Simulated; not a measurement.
**Effect of uniaxial strain ε_zz = −2.25 % on ZnSiP2**

The reference is ZnSiP$_{2}$ in the chalcopyrite structure (space group I-42d, No. 122; a = 5.4185 Å, c = 10.5397 Å). Axes: x, y, z lie along a, b, c of the conventional cell.

One thing is altered: the cell is compressed by 2.25 % along z with no lateral relaxation, atoms relaxed at fixed cell.

All numbers come from plane-wave PAW DFT at the PBE level (unnamed code 420 eV), scalar-relativistic without spin-orbit coupling. Γ-centred 9×9×9 mesh, Fermi–Dirac width 0.05 eV.

```csv
quantity,base,changed,shift
volume per atom,19.34 Å³,18.91 Å³,-0.435 Å³
space group,I-42d (No. 122),I-42d (No. 122),–
shortest interatomic distance,2.272 Å,2.255 Å,-0.0164 Å
energy relative to the base (free energy F),0 meV/atom,+4.1 meV/atom,+4.1 meV/atom
"pressure (mean of the normal stresses, compression positive)",0.00 GPa,2.02 GPa,+2.02 GPa
band gap,1.36 eV,1.15 eV,-0.21 eV
gap character,direct at Γ,direct at Γ,–
width of the top valence band,1.19 eV,1.30 eV,+0.116 eV
electron mass,"1.5 mₑ along c, 0.26 mₑ across (at Γ)","1.7 mₑ along z, 0.26 mₑ across (at Γ)",–
hole mass,"0.16 mₑ along c, 0.40 mₑ across (at Γ)","0.17 mₑ along z, 0.38 mₑ across (at Γ)",–
"valence-band top at Γ (three highest levels, from the VBM)","0.00, -0.13, -0.13 eV","0.00, -0.23, -0.23 eV",–
"stress (xx, yy, zz, yz, xz, xy; compression positive)",–,"(1.50, 1.50, 3.06, 0.00, 0.00, 0.00) GPa",–
```

Effective masses come from finite differences of ±0.01 Å⁻¹. No phonon test of stability was made.
